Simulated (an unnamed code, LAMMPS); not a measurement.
## Amorphous Si, 1000 atoms, melt quenched at 30 K/ps, density 0.99 of the crystal's

Cell 27.44 × 27.44 × 27.44 Å, Si1000, 1000 atoms. Prepared with EDIP (Si.edip) (LAMMPS): melt at 3000 K, cooled from 1700 to 500 K at 30 K/ps at fixed volume, minimised. 

Level of theory: PBE, support functions at accuracy medium on the grid of 420 eV (PAW; the unnamed code).

Basis: localised support functions (accuracy medium) on a full density matrix. k-points: zone centre alone; occupations: Fermi-Dirac, 0.030 eV; spin polarisation not allowed. Spin-orbit coupling is left out.

Geometry partly relaxed: the largest remaining force component is 0.648 eV/Å.

- energy over the perfect crystal(s), per atom: 0.276 eV/atom
- electronic character of the cell: no gap resolved at this smearing
- coordination (neighbours within 2.821 Å): 0.1 % 2-fold, 1.8 % 3-fold, 85.7 % 4-fold, 12.0 % 5-fold, 0.4 % 6-fold
- Si-Si bonds, mean ± spread: 2.408 ± 0.078 Å
- bond angles, mean ± spread: 107.8° ± 17.0°
- pressure: -0.74 GPa
- cost of the final run: around 2.6 core-hours (rough), 16 SCF iterations, 19 GiB
